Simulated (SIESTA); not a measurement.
Worked example: self-consistent single point of CsI (P1, 2 atoms in the cell) in SIESTA.

Level of theory: GGA PBE with spin-orbit coupling, numerical atomic orbitals TZP, PseudoDojo PBE fully relativistic norm-conserving potentials (rewritten from UPF to PSML) run with SIESTA.

```
CsI
1.0
    4.66521     0.00000     0.00000
    0.00000     4.66521     0.00000
    0.00000     0.00000     4.66521
Cs I
1 1
Direct
  0.99783   0.99633   0.99970
  0.50217   0.50367   0.50030
```

Reference input (self-consistent single point, DFT, GGA PBE, numerical atomic orbitals TZP, PseudoDojo PBE standard norm-conserving potentials (rewritten from UPF to PSML)): XC.functional = GGA; XC.authors = PBE; potentials = PseudoDojo PBE standard; PAO.BasisSize = TZP; PAO.EnergyShift = 0.005 Ry; MeshCutoff = 400 Ry; kgrid.MonkhorstPack = 5 5 5; OccupationFunction = FD; ElectronicTemperature = 0.05 eV; MaxSCFIterations = 150; SCF.Mixer.Method = Pulay; SCF.Mixer.Weight = 0.2. This run's input differs from it in these lines:

```diff
@@ -1,2 +1,2 @@
-# files in the folder: Cs.psml I.psml (PseudoDojo PBE standard)
+# files in the folder: Cs.psml I.psml (PseudoDojo PBE fully relativistic)
 SystemName  CsI
@@ -34,2 +34,7 @@
 ElectronicTemperature        0.05 eV
+Spin                         spin-orbit
+%block DM.InitSpin
+  1 0.00 0.00 0.00
+  2 0.00 0.00 0.00
+%endblock DM.InitSpin
```

Output (repeated stretches shortened):

```
        iscf     Eharris(eV)        E_KS(eV)     FreeEng(eV)     dDmax    Ef(eV) dHmax(eV)
   scf:    1     -990.524988     -990.660507     -990.660507  0.529831 -4.568348  2.053791
     spin moment: {S} , |S| = {   -0.00000    0.00000    0.00000 }     0.00000
   scf:    2     -990.860356     -990.763008     -990.763008  0.019729 -3.755155  1.427170
     spin moment: {S} , |S| = {   -0.00000    0.00000   -0.00000 }     0.00000
   scf:    3     -990.896339     -990.841093     -990.841093  0.034312 -4.367776  0.230245
     spin moment: {S} , |S| = {    0.00000    0.00000    0.00000 }     0.00000
   [... lines left out ...]
     spin moment: {S} , |S| = {    0.00000   -0.00000   -0.00000 }     0.00000
   scf:    7     -990.842741     -990.842753     -990.842753  0.000180 -4.529518  0.003168
     spin moment: {S} , |S| = {    0.00000   -0.00000    0.00000 }     0.00000
   scf:    8     -990.842746     -990.842754     -990.842754  0.000107 -4.529312  0.001365
     spin moment: {S} , |S| = {   -0.00000    0.00000    0.00000 }     0.00000
   scf:    9     -990.842748     -990.842754     -990.842754  0.000097 -4.528303  0.000013
     spin moment: {S} , |S| = {    0.00000    0.00000   -0.00000 }     0.00000
SCF Convergence by DM+H criterion
max |DM_out - DM_in|         :     0.0000972241
max |H_out - H_in|      (eV) :     0.0000131177
SCF cycle converged after 9 iterations

Using DM_out to compute the final energy and forces

siesta: E_KS(eV) =             -990.8428

siesta: E_KS - E_eggbox =      -990.8428

siesta: Atomic forces (eV/Ang):
     1    0.014308    0.024989    0.001988
     2   -0.014208   -0.025257   -0.002001
   Tot    0.000100   -0.000267   -0.000013
   Max    0.025257
   Res    0.016718    sqrt( Sum f_i^2 / 3N )
   Max    0.025257    constrained

Stress tensor Voigt[x,y,z,yz,xz,xy] (kbar):       -0.71       -0.70       -0.72       -0.01       -0.00       -0.05
(Free)E + p*V (eV/cell)     -990.7977
Target enthalpy (eV/cell)     -990.8428

siesta: Program's energy decomposition (eV):
siesta: Enl(+so)=       142.026667
   [... lines left out ...]
siesta: FreeEng =      -990.842754
siesta: Cell volume =        101.534490 Ang**3
siesta:           0.71022651          1.22394733  kBar
   [... lines left out ...]

Total              16.00000   0.00000      0.000   0.000   0.000

Mulliken Atomic Populations:
Atom #   charge [q] valence [e]           S      Sx [e]      Sy [e]      Sz [e]  Species
     1     0.295398    8.704602    0.000000   -0.000000    0.000000   -0.000000  Cs
     2    -0.295398    7.295398    0.000000    0.000000   -0.000000   -0.000000  I
 Total    -0.000000                0.000000    0.000000    0.000000   -0.000000
```

The run converged in 9 iterations. Against the reference run the pressure hardly changes (0.09 to 0.07 GPa), the largest force stays at 0.029 eV/Å and the gap on the mesh goes from 3.525 to 3.290 eV.

The starting cell comes from a database of computed structures (which also holds hypothetical and non-ambient phases and stackings), without a prior relaxation at this level. Its atoms were displaced at random from the sites of space group no. 221. Values carry the incompleteness of an atom-centred basis. The basis of the alkali or alkaline-earth atoms may lack their empty d shell, which can raise the gap.

Cost on one core of a shared machine: roughly 60 s.
